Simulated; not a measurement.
Defect calculation: V_Ru+Fe_Ru in hcp Ru

These are PBE, PAW (plane waves to 420 eV) values and carry that method's errors. Cell and caveats: 48-site cell; 4×4×4 shifted k-points; start: the Ru site; Ru 2.72 Å away; no Hubbard U; not converged in cell size; the relaxation kept the symmetry of the starting site; relaxed from one start, so a lower configuration may exist; flagged in the runs: a host that isn't quite at rest in this cell.

Neighbours after relaxation, in Å: of the emptied site: Ru 2.63, Ru 2.63, Ru 2.63, Ru 2.63, Ru 2.63, Ru 2.63, Ru 2.70, Ru 2.71 (the shell may go on); of the Fe atom: Ru 2.65, Ru 2.65, Ru 2.65, Ru 2.65, Ru 2.65, Ru 2.65, Ru 2.70, Ru 2.70 (the shell may go on).

Formation energies E_f are those of the neutral cell. Chemical conditions: host crystal and elements as references (Δμ(Ru) = 0.00 eV, Δμ(Fe) = 0.00 eV; Fe taken from its element, since no compound that bounds it was computed at this level; only phases computed here count, gases as isolated molecules at 0 K). Reference phases: Fe: bcc Fe, ferromagnetic, Ru: hcp Ru.

The name describes the start; the neighbours show where the atoms ended.

```csv
charge,moment (μB),largest move off a lattice site (Å),"E_f, host crystal and elements as references (eV)"
0,1.9,0.04,3.01
```

The host is a metal, so the moment needn't be a whole number, and there are no charge transition levels to give.

Starting moments that weren't kept: charge 0 began with 3 μB and ended with 1.9.

Flagged in the runs: a host that isn't quite at rest in this cell.

All states together cost roughly 3 core-hours.
